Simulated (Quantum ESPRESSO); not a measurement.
# Converging the density cutoff: KCl (I4mm, 2 atoms in the cell)

```
CELL_PARAMETERS angstrom
      2.21718    -2.21718     3.13557
      2.21718     2.21718     3.13557
     -2.21718    -2.21718     3.13557
ATOMIC_POSITIONS crystal
  K  0.01595 0.99203 0.99203
  Cl 0.00000 0.50000 0.50000
```

Computed with PBE, PSlibrary PAW (PBE) pseudopotentials (plane waves; Quantum ESPRESSO).

Base settings: ecutwfc = 50 Ry; ecutrho = 350 Ry; occupations = smearing; smearing = fd; degauss = 0.00147 Ry; potentials = {K: K.pbe-spn-kjpaw_psl.1.0.0.UPF, Cl: Cl.pbe-nl-kjpaw_psl.1.0.0.UPF}; K_POINTS = automatic 3 3 3 0 0 0; conv_thr = 1e-08 Ry; mixing_beta = 0.4.

The second cell is the first with its lattice scaled by 0.98.

The mesh stays at the base's, so the ladder's end is converged at best in this setting alone.

Only quantities that move along the ladder and can be compared are tabulated.

The starting cell has typed, rounded lattice constants, without a prior relaxation at this level. Its lattice was rescaled by up to half a per cent. One atom was moved a little off its site on purpose.

```tsv
ecutrho	free energy less the last step's (meV/atom)	energy of the compressed cell less the first (meV/atom)	pressure (GPa)
100 Ry	10.47	19.03	0.70
150 Ry	1.27	19.30	0.87
200 Ry	-0.48	19.40	0.90
250 Ry	-0.19	19.32	0.86
300 Ry	-0.09	19.31	0.88
350 Ry	-0.10	19.31	0.87
400 Ry	-0.05	19.30	0.88
500 Ry	-0.03	19.30	0.87
600 Ry	0.00	19.30	0.87
800 Ry	0.00	19.30	0.87
```

Coarsest ecutrho that holds the energy of the compressed cell less the first within 0.2 meV/atom of the last step, with all finer ones: 150 Ry; the step before is off by 0.27 meV/atom.

Coarsest ecutrho that holds the pressure within 0.05 GPa of the last step, with all finer ones: 150 Ry; the step before is off by 0.17 GPa.

Coarsest ecutrho that holds the free energy within 1 meV/atom of the last step, with all finer ones: 200 Ry; the step before is off by 1.3 meV/atom.

The energy difference between the two cells stays within 1 meV/atom of the last step's from 100 Ry on, the total only from 200 Ry on: much of the error is common to both cells and cancels.
